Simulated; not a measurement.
The parent structure is LaWN₃ (space group P4mm, No. 99; a = 3.934 Å, c = 4.136 Å; a cell from a computed database, its experimental status unchecked). Axes: x, y, z lie along a, b, c of the conventional cell.

The values are results of plane-wave PAW DFT at the PBEsol level (unnamed code 420 eV), without spin-orbit coupling, not measurements.

Before the change:

| Item | Result |
|---|---|
| Pressure | 0.0 GPa |
| Shortest interatomic distance | 1.830 Å |
| Band gap | zero |

Now apply this change: the cell is stretched by 5.47 % along y with no lateral relaxation; the atoms relax in the strained cell.

Q: What does the calculation give for the energy relative to the base, pressure, largest internal atomic displacement, shortest interatomic distance and band gap after the change?

A: The energy goes up by 40 meV/atom; the pressure (mean of the normal stresses, compression positive) goes from zero to -9.6 GPa; the largest internal atomic displacement amounts to 0.062 Å; the shortest interatomic distance decreases by 0.008 Å to 1.822 Å; the band gap remains zero.

Without a gap, meshes like the base's 12×12×11 leave anisotropic stresses uncertain by several tenths of a GPa, and small strain energies with them. Stability against distortions was not tested. The final runs are not spin-polarised. The zero or small gap of LaWN3 can change with the level of theory.
